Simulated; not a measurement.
The reference is NaF in the rock salt structure (space group Fm-3m, No. 225; a = 4.701 Å). Axes: x, y, z lie along the cube axes.

Computed with an electronic-structure code, PBE, PAW, cutoff 420 eV, scalar-relativistic without spin-orbit coupling.

Before the change:

The band gap is 6.09 eV and the pressure is 0.00 GPa.

Now apply this change: uniaxial strain ε_zz = +2.00 %, all other strain components held at zero, atoms relaxed at fixed cell.

**Question.** What does the calculation give for the energy relative to the base after the change?

**Answer.** The energy goes up by 1.3 meV/atom.

**Question.** How does this affect the band gap?

**Answer.** The band gap shrinks by 0.103 eV, from 6.09 eV to 5.98 eV.

**Question.** What happens to the pressure?

**Answer.** The pressure (mean of the normal stresses, compression positive) goes from zero to -0.81 GPa.

Stability against distortions was not tested.
